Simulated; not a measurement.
The (211) surface of bcc Ba in its 1x1 cell, outermost plane spacing 1.74 Å after relaxation with PBE (2.05 Å in the ideal cut)

The numbers are results of r2SCAN, at the PBE geometry (plane waves to 500 eV, PAW), not measurements.

Slab: 6 atoms, 9.7 Å thick as relaxed (thin: gaps and levels are the slab's own); k 9x6x1, smearing 0.1 eV, dipole-corrected; single point; on the structure that PBE left under its start's symmetry, in which the planes have also slid sideways against each other through the whole thin slab, so that even its middle no longer has the bcc stacking and the surface energy includes this rearrangement; no spin, no spin-orbit, no U.

| Item | Value |
|---|---|
| surface energy (mean of both faces) | 0.42 J/m² |
| work function of the top face | 2.38 eV |
| cost | very roughly 2.1 core-minutes |
